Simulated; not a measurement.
## Band gap on the k points sampled of CaO (Fm-3m, No. 225, 8 atoms in the cell; start mp-1079707) at several levels of theory

No measured value is used here. The 8-atom cell is a supercell of rocksalt CaO that folds the zone-boundary point X onto Γ. The gap looks direct in it, but is the indirect Γ–X gap of the primitive cell.

LDA is at its own relaxed cell (13.04 Å³/atom). HSE06, PBE0 and r²SCAN0 are all at the PBE-D3(BJ) cell (13.68 Å³/atom).

Question: Put these levels in order of the band gap on the k points sampled that they give for CaO (Fm-3m, No. 225, 8 atoms in the cell; start mp-1079707), smallest first: HSE06, LDA, PBE0, r²SCAN0.

Answer: LDA (3.45 eV), HSE06 (5.31 eV), PBE0 (6.05 eV), r²SCAN0 (6.42 eV)

Computed values are for a static lattice.  Values are at the PBE-D3(BJ) cell; LDA at the level's own equilibrium cell. Cutoffs and k meshes differ between the levels. The program's density-functional and Hartree–Fock values are scalar-relativistic unless marked +SOC, with PAW data made under PBE.

A start named mp-… is a Materials Project structure, which need not be a measured phase.
